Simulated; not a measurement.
Consider BaZnBO3F (space group P-6, No. 174; a = 5.037 Å, c = 4.273 Å). Axes: x lies along a and z along c of the hexagonal cell.

Method: PBEsol (PAW, no SOC).

It is then changed as follows: the cell is compressed by 1.15 % along y with no lateral relaxation, atoms relaxed at fixed cell.

Question: Predict the stress tensor and what it implies for the stiffness.

Answer: Stress of the strained cell less that of the base (GPa, compression positive):
```
   0.89   -0.01    0.00
  -0.01    1.80    0.00
   0.00    0.00    0.71
```

Then −Δσ_ii/ε with ε = -0.0115 gives relaxed-ion elastic constants: C22 ≈ 156 GPa, C12 ≈ 78 GPa and C23 ≈ 62 GPa.

Stability against distortions was not tested.
